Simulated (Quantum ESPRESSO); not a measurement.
```
SrAl2
1.0
    2.39199     3.94112     3.93289
   -2.39199     3.94112     3.93289
   -2.39199    -3.94112     3.93289
Sr Al
2 4
Direct
  0.56940   0.25000   0.31940
  0.44967   0.75000   0.69967
  0.83937   0.56854   0.27083
  0.16063   0.43146   0.72917
  0.83937   0.93146   0.90791
  0.16063   0.06854   0.09209
```

Method: LDA (PZ), GBRV 1.5 ultrasoft (LDA) pseudopotentials (plane waves; Quantum ESPRESSO).

The set-up and first iterations of a Quantum ESPRESSO log for SrAl2 (Imm2, 6 atoms in the cell):

```
     G-vector sticks info
     --------------------
     sticks:   dense  smooth     PW     G-vecs:    dense   smooth      PW
     Sum        1515    1217    355                47837    34131    5461

     bravais-lattice index     =           11
     lattice parameter (alat)  =       9.0404  a.u.
     unit-cell volume          =    1000.7999 (a.u.)^3
     number of atoms/cell      =            6
     number of atomic types    =            2
     number of electrons       =        32.00
     number of Kohn-Sham states=           20
     kinetic-energy cutoff     =      40.0000  Ry
     charge density cutoff     =     200.0000  Ry
     scf convergence threshold =      1.0E-08
     mixing beta               =       0.4000
     number of iterations used =            8  plain     mixing
     energy convergence thresh.=      1.0E-04
     force convergence thresh. =      3.9E-05
     Exchange-correlation= SLA  PZ   NOGX NOGC
   [... lines left out ...]
         5        Al     tau(   5) = (   0.0000000  -0.1129291   1.3800887  )
         6        Al     tau(   6) = (  -0.5000000  -0.7108898  -0.5579908  )

   Crystallographic axes

     site n.     atom                  positions (cryst. coord.)
         1        Sr     tau(   1) = ( -0.4306000  0.2500000  0.3194000  )
         2        Sr     tau(   2) = (  0.4496700 -0.2500000  0.6996700  )
         3        Al     tau(   3) = ( -0.1606300  0.5685400  0.2708300  )
         4        Al     tau(   4) = (  0.1606300 -0.5685400  0.7291700  )
         5        Al     tau(   5) = (  0.8393700 -0.0685400  0.9079100  )
         6        Al     tau(   6) = ( -0.8393700  0.0685400  0.0920900  )

     number of k points=    18  Gaussian smearing, width (Ry)=  0.0073
                       cart. coord. in units 2pi/alat
        k(    1) = (   0.0000000   0.0000000   0.0000000), wk =   0.0312500
        k(    2) = (   0.0000000  -0.1517324   0.1520500), wk =   0.1250000
        k(    3) = (   0.0000000   0.3034647  -0.3041000), wk =   0.0625000
   [... 15 lines left out ...]

     Dense  grid:    47837 G-vectors     FFT dimensions: (  54,  54,  54)

     Smooth grid:    34131 G-vectors     FFT dimensions: (  48,  48,  48)

     Initial potential from superposition of free atoms

     starting charge      31.9371, renormalised to      32.0000

     negative rho (up, down):  1.273E-01 0.000E+00
     Self-consistent Calculation

     iteration #  1     ecut=    40.00 Ry     beta= 0.40

---- Real-time Memory Report at c_bands before calling an iterative solver
           194 MiB given to the printing process from OS
            68 MiB allocation reported by mallinfo(arena+hblkhd)
------------------

     Threshold (ethr) on eigenvalues was too large:
     Diagonalizing with lowered threshold

---- Real-time Memory Report at c_bands before calling an iterative solver
           228 MiB given to the printing process from OS
            77 MiB allocation reported by mallinfo(arena+hblkhd)
------------------

     negative rho (up, down):  1.281E-01 0.000E+00

     total energy              =    -167.10017365 Ry
     estimated scf accuracy    <       0.19211185 Ry

     iteration #  2     ecut=    40.00 Ry     beta= 0.40

---- Real-time Memory Report at c_bands before calling an iterative solver
           235 MiB given to the printing process from OS
            83 MiB allocation reported by mallinfo(arena+hblkhd)
------------------

     negative rho (up, down):  1.295E-01 0.000E+00

     total energy              =    -167.12477920 Ry
     estimated scf accuracy    <       0.02426024 Ry

     iteration #  3     ecut=    40.00 Ry     beta= 0.40

---- Real-time Memory Report at c_bands before calling an iterative solver
           237 MiB given to the printing process from OS
            84 MiB allocation reported by mallinfo(arena+hblkhd)
------------------

   [... lines left out ...]
```

Task: How does the run end?

Result: The relaxation ended unconverged. It gives no final result for the task that was set. Warnings to mind: WARNING: bfgs curvature condition failed, Theta= 0.898. The log goes on:

```
   [... 4 blocks of this kind left out ...]

     iteration #  8     ecut=    40.00 Ry     beta= 0.40

---- Real-time Memory Report at c_bands before calling an iterative solver
           242 MiB given to the printing process from OS
            89 MiB allocation reported by mallinfo(arena+hblkhd)
------------------

     negative rho (up, down):  1.314E-01 0.000E+00

     total energy              =    -167.12726433 Ry
     estimated scf accuracy    <       0.00000002 Ry

     iteration #  9     ecut=    40.00 Ry     beta= 0.40

---- Real-time Memory Report at c_bands before calling an iterative solver
           243 MiB given to the printing process from OS
            90 MiB allocation reported by mallinfo(arena+hblkhd)
------------------

     negative rho (up, down):  1.314E-01 0.000E+00
     End of self-consistent calculation

     the Fermi energy is     7.0580 ev

!    total energy              =    -167.12726433 Ry
     estimated scf accuracy    <          1.3E-09 Ry
     smearing contrib. (-TS)   =      -0.00067724 Ry
     internal energy E=F+TS    =    -167.12658709 Ry

     convergence has been achieved in   9 iterations

     negative rho (up, down):  1.314E-01 0.000E+00

     Forces acting on atoms (cartesian axes, Ry/au):

     atom    1 type  1   force =     0.00000000    0.00000000   -0.02204952
     atom    2 type  1   force =     0.00000000    0.00000000    0.00627367
     atom    3 type  2   force =     0.00000000    0.00737137    0.00372776
     atom    4 type  2   force =     0.00000000   -0.00331311    0.00416016
     atom    5 type  2   force =     0.00000000   -0.00737137    0.00372776
     atom    6 type  2   force =     0.00000000    0.00331311    0.00416016

   [... lines left out ...]
     Total force =     0.026806     Total SCF correction =     0.000105
     the Fermi energy is     7.0516 ev
!    total energy              =    -167.13097588 Ry
     Total force =     0.000286     Total SCF correction =     0.000006
     Final energy             =    -167.1309758779 Ry
   [... lines left out ...]
Begin final coordinates

ATOMIC_POSITIONS (bohr)
Sr              -4.5201965442       -3.7238234365        0.7566470791
Sr               0.0000000000       -3.7238234365        6.7691140572
Al              -4.5201965442        1.0136351132        5.0860634455
Al               0.0000000000       -8.4638887040        2.4409190555
Al               0.0000000000       -1.0136351132       12.5181522032
Al              -4.5201965442       -6.4314050419       -4.9911697022
End final coordinates

   JOB DONE.
```

The starting cell comes from a database of computed structures (which also holds hypothetical and non-ambient phases and stackings), without a prior relaxation at this level. Its lattice was rescaled by up to half a per cent. For this run, on top of that: one atom moved by 0.15 angstrom.

The run was DFT, LDA (PZ), plane waves, GBRV 1.5 ultrasoft (LDA) pseudopotentials. Main settings of its input:

| setting | value |
|---|---|
| ecutwfc | 40 Ry |
| ecutrho | 200 Ry |
| occupations | smearing |
| smearing | gauss |
| degauss | 0.0073499 Ry |
| potentials | {Sr: sr_lda_v1.uspp.F.UPF, Al: al_lda_v1.uspp.F.UPF} |
| K_POINTS | automatic 4 4 4 0 0 0 |
| forc_conv_thr | 3.9e-05 Ry/bohr |
| conv_thr | 1e-08 Ry |
| mixing_beta | 0.4 |
